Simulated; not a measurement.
A computed series for ZnCu2SnS4: response to strain

The parent structure is ZnCu2SnS4 (space group I-4, No. 82; a = 5.4683 Å, c = 10.9350 Å).

Strains are applied to the cell and any free atomic positions relax.

Calculations: PBE (PAW, no SOC).

Notes on the quantities. energy relative to the base: free energy F; pressure: mean of the normal stresses, compression positive.

```csv
case,energy relative to the base,pressure,volume per atom
base,0 meV/atom,0.0 GPa,20.44 Å³
isotropic strain +0.75 %,+2.1 meV/atom,-1.4 GPa,20.90 Å³
isotropic strain +1.50 %,+8.3 meV/atom,-2.7 GPa,21.37 Å³
isotropic strain +2.25 %,+18 meV/atom,-3.9 GPa,21.85 Å³
isotropic strain +3.00 %,?,?,22.33 Å³
```

Task: What belongs in the blanks?

Result: 
- isotropic strain +3.00 %, energy relative to the base: +31 meV/atom
- isotropic strain +3.00 %, pressure: -4.9 GPa

No phonon test of stability was made. All final runs are without spin polarisation.
